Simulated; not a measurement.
An input for KNbO3/NaTaO3 cubic perovskite (001) superlattice K5Na3Nb4Ta4O24 on KNbO3, with like interfaces (KNbO3 and NaTaO3 held in this type, which need not be the stable form; untilted and non-polar, as the cell's symmetry holds it, where a distortion can lie lower):

Input:
```yaml
crystal:
  lattice:
    - [4.026430069, 0.0, 0.0]
    - [0.0, 4.026430069, 0.0]
    - [0.0, 0.0, 31.739376334]
  atoms:
    - { symbol: K, position: [0.0, 0.0, 0.0] }
    - { symbol: O, position: [0.5, 0.5, 0.0] }
    - { symbol: Nb, position: [0.5, 0.5, 0.0634296] }
    - { symbol: O, position: [0.5, 0.0, 0.0634296] }
    - { symbol: O, position: [0.0, 0.5, 0.0634296] }
    - { symbol: K, position: [0.0, 0.0, 0.1268591] }
    - { symbol: O, position: [0.5, 0.5, 0.1268591] }
    - { symbol: Nb, position: [0.5, 0.5, 0.1902887] }
    - { symbol: O, position: [0.5, 0.0, 0.1902887] }
    - { symbol: O, position: [0.0, 0.5, 0.1902887] }
    - { symbol: K, position: [0.0, 0.0, 0.2537183] }
    - { symbol: O, position: [0.5, 0.5, 0.2537183] }
    - { symbol: Nb, position: [0.5, 0.5, 0.3171479] }
    - { symbol: O, position: [0.5, 0.0, 0.3171479] }
    - { symbol: O, position: [0.0, 0.5, 0.3171479] }
    - { symbol: K, position: [0.0, 0.0, 0.3805774] }
    - { symbol: O, position: [0.5, 0.5, 0.3805774] }
    - { symbol: Nb, position: [0.5, 0.5, 0.444007] }
    - { symbol: O, position: [0.5, 0.0, 0.444007] }
    - { symbol: O, position: [0.0, 0.5, 0.444007] }
    - { symbol: K, position: [0.0, 0.0, 0.5074366] }
    - { symbol: O, position: [0.5, 0.5, 0.5074366] }
    - { symbol: Ta, position: [0.5, 0.5, 0.5698038] }
    - { symbol: O, position: [0.5, 0.0, 0.5698038] }
    - { symbol: O, position: [0.0, 0.5, 0.5698038] }
    - { symbol: Na, position: [0.0, 0.0, 0.6311086] }
    - { symbol: O, position: [0.5, 0.5, 0.6311086] }
    - { symbol: Ta, position: [0.5, 0.5, 0.6924134] }
    - { symbol: O, position: [0.5, 0.0, 0.6924134] }
    - { symbol: O, position: [0.0, 0.5, 0.6924134] }
    - { symbol: Na, position: [0.0, 0.0, 0.7537183] }
    - { symbol: O, position: [0.5, 0.5, 0.7537183] }
    - { symbol: Ta, position: [0.5, 0.5, 0.8150231] }
    - { symbol: O, position: [0.5, 0.0, 0.8150231] }
    - { symbol: O, position: [0.0, 0.5, 0.8150231] }
    - { symbol: Na, position: [0.0, 0.0, 0.876328] }
    - { symbol: O, position: [0.5, 0.5, 0.876328] }
    - { symbol: Ta, position: [0.5, 0.5, 0.9376328] }
    - { symbol: O, position: [0.5, 0.0, 0.9376328] }
    - { symbol: O, position: [0.0, 0.5, 0.9376328] }
basis:
  ecutwfc: 420
  ecutrho_ratio: 4
  xc_grid: 2
kpoints:
  mp_grid: { grid: [6, 6, 1] }
hamiltonian:
  xc: pbe
  dispersion: none
  pseudopotentials: { kind: paw }
scf:
  n_extra_bands: 22
  occupations: { method: fermi_dirac, width: 0.01 }
output:
  forces: true
  stress: true
  eigenstates:
    kpoints:
      - [0, 0, 0]
      - [0, 0, 0.5]
      - [0.5, 0.5, 0]
      - [0.5, 0, 0]
      - [0, 0.5, 0]
    e_range: [-4.0, 6.0]
    localisation: true
relax:
  f_tol: 0.02
  max_steps: 60
  cell: { fix: [a, b, angles], stress_tol: 0.08 }
```

All values below come from PBE (plane waves to 420 eV, PAW). Spin–orbit coupling is left out; the runs are not spin-polarised. Its k-point mesh 6×6×1, Fermi–Dirac width 0.01 eV.

Write the closing report of this run, without the band table and long remarks, to eight decimals at most.


```
SCF converged after 6 iterations
Free energy (F): -83748.462169 eV
Harris-Foulkes:  -83748.462169 eV  (|F-HF|=8.59e-10)
Internal energy: -83748.462169 eV  (E = F + TS)
E sigma→0 (E₀):  -83748.462169 eV
Fermi energy:    8.590266 eV
--- Per-component energies (eV) ---
  E_band       = -2489.676499
  E_kinetic    = 8859.198281
  E_local      = -21067.642168  (includes V_loc(G=0)·N_el)
  E_nonlocal   = 2066.738228
  E_hartree    = 7274.145176
  E_xc         = -4143.295385
  E_vxc        = -4906.261331  (∫ρ·V_xc dr)
  E_paw        = -54362.353575  (= ΣΔE_a)
  E_vpaw       = -1990.057891  (= ΣTr[D̂ρ^β])
  E_aug_tail   = 0.058014  (compensation charges beyond the density's cutoff)
  E_ewald      = -22375.310742
  E_smearing   = 0.000000  (= −TS)
  E_closure    = 0.000000  (closes the sum)
  Σ components = -83748.462169   (vs F -83748.462169, Δ=0.00e0)
--- Forces (eV/Å), atoms counted from 1 ---
  atom   1  K      0.00000000     0.00000000    -0.00014423
  atom   2  O     0.00000000     0.00000000     0.00014231
  atom   3  Nb    0.00000000     0.00000000    -0.00048136
  atom   4  O     0.00000000     0.00000000     0.00008684
  atom   5  O     0.00000000     0.00000000     0.00008684
  atom   6  K      0.00000000     0.00000000     0.00007444
  atom   7  O     0.00000000     0.00000000    -0.00040326
  atom   8  Nb     0.00000000     0.00000000     0.00007721
  atom   9  O      0.00000000     0.00000000     0.00004977
  atom  10  O      0.00000000     0.00000000     0.00004977
  atom  11  K     0.00000000    0.00000000     0.00000000
  atom  12  O      0.00000000    0.00000000     0.00000000
  atom  13  Nb     0.00000000     0.00000000    -0.00007721
  atom  14  O      0.00000000     0.00000000    -0.00004977
  atom  15  O      0.00000000     0.00000000    -0.00004977
  atom  16  K      0.00000000     0.00000000    -0.00007444
  atom  17  O     0.00000000     0.00000000     0.00040326
  atom  18  Nb    0.00000000     0.00000000     0.00048136
  atom  19  O     0.00000000     0.00000000    -0.00008684
  atom  20  O     0.00000000     0.00000000    -0.00008684
  atom  21  K      0.00000000     0.00000000     0.00014423
  atom  22  O     0.00000000     0.00000000    -0.00014231
  atom  23  Ta     0.00000000     0.00000000     0.00019630
  atom  24  O      0.00000000     0.00000000    -0.00005326
  atom  25  O      0.00000000     0.00000000    -0.00005326
  atom  26  Na    0.00000000     0.00000000    -0.00005388
  atom  27  O      0.00000000     0.00000000     0.00035585
  atom  28  Ta    0.00000000     0.00000000    -0.00009276
  atom  29  O     0.00000000     0.00000000     0.00001155
  atom  30  O     0.00000000     0.00000000     0.00001155
  atom  31  Na     0.00000000    0.00000000     0.00000000
  atom  32  O     0.00000000    0.00000000     0.00000000
  atom  33  Ta    0.00000000     0.00000000     0.00009276
  atom  34  O     0.00000000     0.00000000    -0.00001155
  atom  35  O     0.00000000     0.00000000    -0.00001155
  atom  36  Na    0.00000000     0.00000000     0.00005388
  atom  37  O      0.00000000     0.00000000    -0.00035585
  atom  38  Ta     0.00000000     0.00000000    -0.00019630
  atom  39  O      0.00000000     0.00000000     0.00005326
  atom  40  O      0.00000000     0.00000000     0.00005326
  max |Σ_I F_I| component: 3.25e-19 eV/Å
--- Stress (GPa, compression-positive) ---
       -2.130331       0.000000       0.000000
        0.000000      -2.130331      0.000000
        0.000000      0.000000       0.000860
  P = ⅓ Tr σ = -1.4199 GPa (-14.199 kbar)
--- Relaxed structure (6 steps of the walk, 6 accepted, 2 SCFs on fresh bases) ---
  F+E_penalty+E_count = -83748.46216909 eV   max|allowed force component| = 4.814e-4 eV/Å   (the final SCF, on the basis selected at the relaxed cell)
  cell:  # Å, volume = 518.9469 Å³
    - [4.02643007, 0.0, 0.0]
    - [0.0, 4.02643007, 0.0]
    - [0.0, 0.0, 32.00977555]
  atoms:
    - { symbol: K, position: [0.0, 0.0, 0.00229036] }
    - { symbol: O, position: [0.5, 0.5, 0.00216993] }
    - { symbol: Nb, position: [0.5, 0.5, 0.06504861] }
    - { symbol: O, position: [0.5, 0.0, 0.06507425] }
    - { symbol: O, position: [0.0, 0.5, 0.06507425] }
    - { symbol: K, position: [0.0, 0.0, 0.12796023] }
    - { symbol: O, position: [0.5, 0.5, 0.12793489] }
    - { symbol: Nb, position: [0.5, 0.5, 0.19082579] }
    - { symbol: O, position: [0.5, 0.0, 0.19082779] }
    - { symbol: O, position: [0.0, 0.5, 0.19082779] }
    - { symbol: K, position: [0.0, 0.0, 0.25371829] }
    - { symbol: O, position: [0.5, 0.5, 0.25371829] }
    - { symbol: Nb, position: [0.5, 0.5, 0.31661078] }
    - { symbol: O, position: [0.5, 0.0, 0.31660878] }
    - { symbol: O, position: [0.0, 0.5, 0.31660878] }
    - { symbol: K, position: [0.0, 0.0, 0.37947635] }
    - { symbol: O, position: [0.5, 0.5, 0.37950168] }
    - { symbol: Nb, position: [0.5, 0.5, 0.44238796] }
    - { symbol: O, position: [0.5, 0.0, 0.44236233] }
    - { symbol: O, position: [0.0, 0.5, 0.44236233] }
    - { symbol: K, position: [0.0, 0.0, 0.50514622] }
    - { symbol: O, position: [0.5, 0.5, 0.50526665] }
    - { symbol: Ta, position: [0.5, 0.5, 0.56823781] }
    - { symbol: O, position: [0.5, 0.0, 0.56891166] }
    - { symbol: O, position: [0.0, 0.5, 0.56891166] }
    - { symbol: Na, position: [0.0, 0.0, 0.62994467] }
    - { symbol: O, position: [0.5, 0.5, 0.62998020] }
    - { symbol: Ta, position: [0.5, 0.5, 0.69185232] }
    - { symbol: O, position: [0.5, 0.0, 0.69185480] }
    - { symbol: O, position: [0.0, 0.5, 0.69185480] }
    - { symbol: Na, position: [0.0, 0.0, 0.75371829] }
    - { symbol: O, position: [0.5, 0.5, 0.75371829] }
    - { symbol: Ta, position: [0.5, 0.5, 0.81558425] }
    - { symbol: O, position: [0.5, 0.0, 0.81558177] }
    - { symbol: O, position: [0.0, 0.5, 0.81558177] }
    - { symbol: Na, position: [0.0, 0.0, 0.87749190] }
    - { symbol: O, position: [0.5, 0.5, 0.87745638] }
    - { symbol: Ta, position: [0.5, 0.5, 0.93919877] }
    - { symbol: O, position: [0.5, 0.0, 0.93852491] }
    - { symbol: O, position: [0.0, 0.5, 0.93852491] }
```

Cost: very roughly 13 core-minutes.
